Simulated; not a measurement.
GaBiN2 (model structure, started from the ScAlN2 type, P3m1, No. 156, 4 atoms in the cell), treated with LDA (plane waves, PAW).

Input file:

Input:
```yaml
crystal:
  lattice:
    - [3.2746564649, -0.0000002815, 0.0]
    - [-1.6373279886, 2.835935828, 0.0]
    - [0.0, 0.0, 6.4200857807]
  atoms:
    - { symbol: Bi, position: [0.3333333333, 0.6666666667, -0.0024976194] }
    - { symbol: N, position: [0.3333333333, 0.6666666667, 0.4476045717] }
    - { symbol: Ga, position: [0.6666666667, 0.3333333333, 0.5062265563] }
    - { symbol: N, position: [0.6666666667, 0.3333333333, 0.8186664913] }
basis:
  ecutwfc: 520
  ecutrho_ratio: 4
  xc_grid: 2
kpoints:
  mp_grid: { grid: [18, 18, 12] }
hamiltonian:
  xc: lda
  dispersion: none
  pseudopotentials: { kind: paw }
scf:
  occupations: { method: fermi_dirac, width: 0.05 }
output:
  forces: true
  stress: true
  eigenvalues: true
relax:
  f_tol: 0.004
  escape_saddle: false
  max_steps: 80
  cell: { stress_tol: 0.02, fix: [volume] }
```

From the output:

```
Relaxation: its limit of steps is 80 (relax.max_steps)
Crystal: 4 atoms, lattice volume = 59.622 Å³
Basis set: ecut = 520 eV, 1559 PW (Γ), exchange–correlation on 50×50×96 points (8 copies of the dense FFT grid, shifted against one another)
Bands: 23, of which v1, the nominal top of the filled ones, is band 19 counted from 1 (18 counted from 0)
Symmetry: 6 space group operations
Space group: P3m1 (ITA 156), of the structure as read, at distance tolerance 3.9e-5 Å
k-points: 394 of 3888 (time reversal used)
Functional: x = slater, c = lda
SCF iter   1: F=—  HF=-16539.598941 eV  |F-HF|=—  |Δ(HF+E_count)|=         —  Δρ=1.53e-2  dr2=2.12e-1
SCF iter   2: F=—  HF=-16539.561788 eV  |F-HF|=—  |Δ(HF+E_count)|=   3.72e-2  Δρ=4.48e-3  dr2=1.30e-2
  ...
SCF 1 converged in 10 iterations: F = -16539.558361 eV  dr2 = 1.96e-8
Crystal: 4 atoms, lattice volume = 59.622 Å³
Basis set: ecut = 520 eV, 1547 PW (Γ), exchange–correlation on 50×50×96 points (8 copies of the dense FFT grid, shifted against one another)
Initial density: handed on by an earlier stage of this run
SCF 2 converged in 8 iterations: F = -16539.560838 eV  dr2 = 1.82e-7
Crystal: 4 atoms, lattice volume = 59.622 Å³
SCF 3 converged in 6 iterations: F = -16539.561798 eV  dr2 = 3.14e-7
Crystal: 4 atoms, lattice volume = 59.622 Å³
SCF 4 converged in 6 iterations: F = -16539.562117 eV  dr2 = 2.07e-7
Crystal: 4 atoms, lattice volume = 59.622 Å³
SCF 5 converged in 5 iterations: F = -16539.562218 eV  dr2 = 7.04e-8
Crystal: 4 atoms, lattice volume = 59.622 Å³
SCF iter   8: F=—  HF=-16539.562219 eV  |F-HF|=—  |Δ(HF+E_count)|=  3.64e-12  Δρ=1.23e-7  dr2=7.72e-12
SCF iter   9: F=-16539.562219 eV  HF=-16539.562219 eV  |F-HF|=0.00e0  |Δ(HF+E_count)|=  7.28e-12  Δρ=4.32e-8  dr2=1.77e-12
SCF 6 converged in 9 iterations: F = -16539.562219 eV  dr2 = 1.77e-12
SCF converged after 9 iterations
Free energy (F): -16539.562219 eV
Internal energy: -16539.557943 eV  (E = F + TS)
E sigma→0 (E₀):  -16539.560081 eV
Fermi energy:    10.870089 eV
--- Forces (eV/Å), atoms counted from 1 ---
  atom   1  Bi    -0.00000000    -0.00000000    -0.00327733
  atom   2  N      0.00000000     0.00000000     0.00301337
  atom   3  Ga    -0.00000000    -0.00000000    -0.00299200
  atom   4  N      0.00000000     0.00000000     0.00325577
--- Stress (GPa, compression-positive) ---
        1.837317      -0.000000       0.000000
       -0.000000       1.837317      -0.000000
        0.000000      -0.000000       1.810250
  P = ⅓ Tr σ = 1.8283 GPa (18.283 kbar)
```

The cell is one volume of an energy–volume scan, off the minimum.

The PAW data were made under PBE.

Note: the relaxation could raise the start's symmetry but not lower it, so the cell can be a saddle point. Note: the cell has widely spaced layers and the level no dispersion term, so their spacing and the moduli can rest on weak binding.

The result took about 5 core-minutes (a rough figure).

A model structure was made by putting elements into a prototype or built by hand; it is no filed structure, need not be a known phase, and can be a saddle point held by its symmetry.
